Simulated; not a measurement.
Worked example: self-consistent single point of HgI (I4/mmm, 4 atoms in the cell) in the unnamed code.

Level of theory: PBE0, default PAW files made with PBE (plane waves; the unnamed code).

```yaml
crystal:
  lattice:
    - [-2.50961, 2.50961, 5.82639]
    - [2.50961, -2.50961, 5.82639]
    - [2.50961, 2.50961, -5.82639]
  atoms:
    - { symbol: Hg, position: [0.88844, 0.88844, 0.00000] }
    - { symbol: Hg, position: [0.11156, 0.11156, 0.00000] }
    - { symbol: I, position: [0.65442, 0.65442, 0.00000] }
    - { symbol: I, position: [0.34558, 0.34558, 0.00000] }
```

Reference input (self-consistent single point, DFT, PBE0, plane waves, default PAW files made with PBE): basis.ecutwfc = 420 eV; kpoints.mp_grid.grid = 4 4 4; kpoints.mp_grid.shift = 0.5 0.5 0.5; hamiltonian.xc = pbe0; hamiltonian.pseudopotentials = {kind: paw} (the program's default PAW files); scf.occupations.method = fixed. This run's input differs from it in these lines:

```diff
@@ -15,3 +15,3 @@
   mp_grid:
-    grid: [4, 4, 4]
+    grid: [5, 5, 5]
     shift: [0.5, 0.5, 0.5]
```

Output, abridged:

```
   [... inner SCF lines left out ...]
SCF 1 stopped early in 3 iterations: F = -42653.732930 eV  dr2 = 5.19e-5
Functional: x = 0.75 pbe(κ = 0.804, μ = 0.2195149727645171) + 0.25 exact, c = pbe(β = 0.06672455060314922)
Exchange kernel: α = 0.2500, full range, Wigner–Seitz truncation, v(0) = 23894.5410 eV·Å³, q-mesh 5×5×5, nearest image of the exchange supercell L = 25.10 Å, …
SCF 2 stopped early in 6 iterations: F = -42662.202924 eV  dr2 = 7.93e-6
hybrid outer 1: dexx = +2.968e-2 eV, tail = 1.07e-4 eV
   [... lines left out ...]
hybrid outer 2: dexx = +2.315e-6 eV, tail = 8.22e-8 eV, Δε = 3.15e-3 eV (about 1.01e-4 eV left of the loop's levels), ΔF = 8.34e-3 eV/Å (tail 1.27e-3)
Exchange kernel: α = 0.2500, full range, Wigner–Seitz truncation, v(0) = 23894.5410 eV·Å³, q-mesh 5×5×5, nearest image of the exchange supercell L = 25.10 Å, …
SCF 4 converged in 2 iterations: F = -42662.202998 eV  dr2 = 5.31e-10
hybrid outer 3: dexx = +1.869e-9 eV, tail = 1.15e-9 eV, Δε = 2.28e-4 eV (about 3.76e-5 eV left of the loop's levels), ΔF = 5.12e-4 eV/Å (tail 4.21e-4)
solve of the band table under the exchange operator …
hybrid SCF converged: 3 outer / 14 inner (+3 warm-up), last move |dexx| = 1.87e-9 eV, tail = 1.15e-9 eV
Stability not checked (fock_operator)
Free energy (F): -42662.202998 eV
Frozen-core exchange: fock
Internal energy: -42662.202998 eV  (E = F + TS)
E sigma→0 (E₀):  -42662.202998 eV
Fermi energy:    5.559747 eV
--- Forces (eV/Å), atoms counted from 1 ---
   [... lines left out ...]
  atom   4  I      0.00000000     0.00000000    -0.02537785
--- Stress (GPa, compression-positive) ---
        0.718552      -0.000000       0.000000
       -0.000000       0.718552      -0.000000
        0.000000       0.000000       1.301007
  P = ⅓ Tr σ = 0.9127 GPa (9.127 kbar)
  The stress holds the Pulay correction. Without it, at fixed plane waves, as pw.x and ABINIT print it: P = 0.8582 GPa
```

The run converged, with 17 iterations in all over 4 SCF loops. Against the reference run the free energy hardly moves (within 1 meV/atom), the pressure stays at 0.91 GPa, the largest force hardly changes (0.100 to 0.101 eV/Å) and the gap on the mesh goes from 3.589 to 3.224 eV.

The starting cell comes from a database of computed structures (which also holds hypothetical and non-ambient phases and stackings), without a prior relaxation at this level. Its lattice was rescaled by a random factor within 2.5 % of one. Spin-orbit coupling is off. The unnamed code's pressure includes its estimate of the finite-basis (Pulay) stress. The shifted mesh does not hold Γ, so a gap read on it misses any band edge there.

Cost on one core of a shared machine: roughly 3 min.

Keys are those of the unnamed code.
